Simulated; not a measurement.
A computed series for W: response to strain

Consider W in the bcc (W type) structure (space group Im-3m, No. 229; a = 3.184 Å; relaxed with 0.1 eV smearing). Axes: x, y, z lie along the cube axes.

Strains are applied to the cell and any free atomic positions relax; under biaxial strain the out-of-plane vector relaxes too.

Level of theory: PBE (plane waves to 420 eV, PAW, no spin-orbit coupling).

Notes on the quantities. energy relative to the base: free energy F; pressure: mean of the normal stresses, compression positive.

```tsv
variant	energy relative to the base	pressure	shortest interatomic distance
base	0 meV/atom	0.0 GPa	2.757 Å
biaxial strain −4.64 %, plane normal [001], relaxed out of plane	+127 meV/atom	18.3 GPa	2.716 Å
biaxial strain −3.42 %, plane normal [001], relaxed out of plane	+68 meV/atom	13.5 GPa	2.724 Å
biaxial strain +0.94 %, plane normal [001], relaxed out of plane	+4.8 meV/atom	-3.4 GPa	2.768 Å
biaxial strain +4.55 %, plane normal [001], relaxed out of plane	+105 meV/atom	-14.2 GPa	2.813 Å
isotropic strain −5.83 %	+0.563 eV/atom	79.0 GPa	2.597 Å
uniaxial strain ε_yy = +2.84 %	+19 meV/atom	-7.9 GPa	2.784 Å
uniaxial strain ε_zz = +5.02 %	+58 meV/atom	-13.1 GPa	2.804 Å
uniaxial strain ε_zz = +5.38 %	+66 meV/atom	-13.8 GPa	2.808 Å
tensor shear ε_xz = +2.32 %	+15 meV/atom	0.5 GPa	2.715 Å
```

Stability against distortions was not tested. The final runs are not spin-polarised.

The program is an electronic-structure code.
